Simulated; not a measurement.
The structure below was relaxed with PBE-D3(BJ) (PAW, spin-orbit coupling left out).

```
GaAs
1.0
    0.00000     2.65756     2.65756
    2.65756     0.00000     2.65756
    2.65756     2.65756     0.00000
Ga As
1 1
Direct
  0.00000   0.00000   0.00000
  0.50000   0.50000   0.50000
```

### Question
Find the space group and the Wyckoff positions.

### Answer
Space group Fm-3m (No. 225); a = 5.315 Å, b = 5.315 Å, c = 5.315 Å, α = 90.00°, β = 90.00°, γ = 90.00°

```json
[
 {"atom": "Ga", "site": "4a", "symmetry": "m-3m", "x": "0.0000", "y": "0.0000", "z": "0.0000"},
 {"atom": "As", "site": "4b", "symmetry": "m-3m", "x": "0.5000", "y": "0.5000", "z": "0.5000"}
]
```

### Question
Describe the coordination.

### Answer
The crystal has 8 atoms in its conventional cell. Lattice parameters: a = b = c = 5.315 Å, α = β = γ = 90.00°. Ga sees 6 As at 2.658 Å (octahedral). As is surrounded by 6 Ga at 2.658 Å (octahedral). (Neighbours: up to the widest gap in distance over summed covalent radii, below 1.35, at either atom; cation-cation and far metal-metal contacts left out.)

This is a hypothetical rocksalt form of GaAs. At ambient conditions GaAs takes the zincblende structure, where each atom has four neighbours. Relaxations can't break the symmetry they start with, and stability was not tested.
